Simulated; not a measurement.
Subject: the energy of the reaction as written. Reaction: 2 cell B → cell A + Al (fcc). Negative: the products are lower in energy.

Cell A: cell B doubled along a, with one atom missing near a grain boundary (a vacancy), composition Al71, 2.57 g/cm³, unstrained in plane, with a, b and their angle held at those of Al (fcc, Fm-3m); spin state with PBE: run without spin, k-point mesh 5×4×2.
```
Al
1.0
    8.08222     0.00000     0.00000
    0.00000     9.03617     0.02302
    0.00000     0.04186    16.96934
Al
71
Direct
  0.25160   0.44913   0.96966
  0.25282   0.15140   0.04455
  0.49986   0.95054   0.96854
  0.49986   0.65054   0.04467
  0.49986   0.94719   0.12014
  0.25185   0.44549   0.12072
  0.24939   0.74603   0.15797
  0.49986   0.54928   0.21635
  0.49986   0.24423   0.16329
  0.25131   0.04681   0.21729
  0.25160   0.34287   0.27547
  0.49986   0.14726   0.32878
  0.49986   0.84468   0.27514
  0.24938   0.64872   0.31950
  0.25976   0.94751   0.38113
  0.49986   0.75570   0.44283
  0.49986   0.44873   0.37809
  0.27511   0.23369   0.44822
  0.24430   0.54435   0.46925
  0.49986   0.38273   0.54789
  0.23833   0.84933   0.54319
  0.49986   0.24894   0.92666
  0.25115   0.05276   0.87119
  0.24887   0.75070   0.93176
  0.49986   0.55538   0.87400
  0.49986   0.85286   0.81384
  0.24983   0.65817   0.77045
  0.25183   0.35034   0.81574
  0.49986   0.15608   0.75993
  0.49986   0.45937   0.71266
  0.25846   0.25298   0.65022
  0.26073   0.95707   0.70603
  0.49986   0.76260   0.64733
  0.49986   0.06460   0.57024
  0.24412   0.55851   0.61947
  0.74811   0.44913   0.96966
  0.74689   0.15140   0.04455
  0.99986   0.95179   0.96888
  0.99986   0.64840   0.04521
  0.99986   0.94725   0.11999
  0.74787   0.44549   0.12072
  0.75032   0.74603   0.15797
  0.99986   0.54607   0.21662
  0.99986   0.24669   0.15602
  0.74840   0.04681   0.21729
  0.74811   0.34287   0.27547
  0.99986   0.14676   0.31751
  0.99986   0.84539   0.27404
  0.75033   0.64872   0.31950
  0.73995   0.94751   0.38113
  0.99986   0.74681   0.43041
  0.99986   0.42923   0.37810
  0.72460   0.23369   0.44822
  0.75542   0.54435   0.46925
  0.99986   0.35065   0.54464
  0.99986   0.05074   0.46798
  0.76138   0.84933   0.54319
  0.99986   0.25139   0.93242
  0.74856   0.05276   0.87119
  0.75084   0.75070   0.93176
  0.99986   0.55304   0.87385
  0.99986   0.85387   0.81526
  0.74988   0.65817   0.77045
  0.74788   0.35034   0.81574
  0.99986   0.15602   0.76996
  0.99986   0.44713   0.71344
  0.74126   0.25298   0.65022
  0.73899   0.95707   0.70603
  0.99986   0.75783   0.65910
  0.99986   0.05783   0.61834
  0.75559   0.55851   0.61947
```

Cell B: a periodic stack of two Al grains that meet at grain boundaries, composition Al36, 2.58 g/cm³, unstrained in plane, with a, b and their angle held at those of Al (fcc, Fm-3m); spin state with PBE: run without spin, k-point mesh 9×4×2.
```xyz
36
Lattice="4.0411 0.0000 0.0000 0.0000 9.0362 0.0000 0.0000 0.0000 17.1426" Properties=species:S:1:pos:R:3 pbc="T T T"
Al     2.0194     4.0542    16.6202
Al     2.0194     1.3497     0.7580
Al     4.0399     8.5723    16.6202
Al     4.0399     5.8678     0.7580
Al     4.0399     8.5718     2.0385
Al     2.0194     4.0537     2.0385
Al     2.0194     6.7624     2.6889
Al     4.0399     4.9775     3.6696
Al     4.0399     2.2443     2.6889
Al     2.0194     0.4594     3.6696
Al     2.0194     3.1433     4.6383
Al     4.0399     1.3824     5.4492
Al     4.0399     7.6614     4.6383
Al     2.0194     5.9005     5.4492
Al     2.0194     8.5845     6.4179
Al     4.0399     6.7996     7.3986
Al     4.0399     4.0664     6.4179
Al     2.0194     2.2815     7.3986
Al     2.0194     4.9901     8.0489
Al     4.0399     3.1764     9.3294
Al     4.0399     0.4720     8.0489
Al     2.0194     7.6945     9.3294
Al     4.0399     2.2447    15.9699
Al     2.0194     0.4598    14.9892
Al     2.0194     6.7628    15.9699
Al     4.0399     4.9779    14.9892
Al     4.0399     7.6618    14.0205
Al     2.0194     5.9010    13.2096
Al     2.0194     3.1437    14.0205
Al     4.0399     1.3829    13.2096
Al     4.0399     4.0668    12.2409
Al     2.0194     2.2819    11.2602
Al     2.0194     8.5849    12.2409
Al     4.0399     6.8000    11.2602
Al     4.0399     0.4724    10.6098
Al     2.0194     4.9905    10.6098
```

Reference: Al (fcc, Fm-3m), 2 atoms in the cell, the relaxed perfect crystal repeated, atoms not moved again, k-point mesh 9×4×39 on the run's own vectors.

All numbers come from an electronic-structure code, plane waves with PAW, the program's default PAW set, cutoff 420 eV, 500 eV for r2SCAN. The structures are at rest with PBE, within the held lattices; other levels are single points on them. Neutral cells; Fermi-Dirac smearing of at most 0.10 eV in the solids, energies taken to zero width. The lattices are those relaxed with PBE or held as stated, so at other levels the solids can be strained, which adds to the spread. Larger cells are relaxed from a start prepared with the learned potential CHGNet, on a coarser mesh till forces fall under 0.03 eV/Å, which some starts already meet. A dispersion term (D3(BJ), or D4 for r2SCAN) was computed beside these levels and is taken off wherever the name lacks it. No zero-point or thermal terms. The structures are the rest points that the relaxations reached, not proven lowest. Values are for these cell sizes. The cells' k-point meshes differ in density, so the last digit is unsettled. Cell A has symmetry Pm within 0.02 Å and got no random move, so less symmetric positions, which may lie lower, weren't tried. Cell B has symmetry Cmcm within 0.02 Å and got no random move, so less symmetric positions, which may lie lower, weren't tried.

What value does r2SCAN give?

0.48 eV, for 2 cell B → cell A + Al (fcc).

List the value at the remaining levels and say how far they part.


```csv
Method,value (eV),less r2SCAN
PBE,0.28,-0.20
```

The levels shown span 0.20 eV, from PBE (0.28) to r2SCAN (0.48).
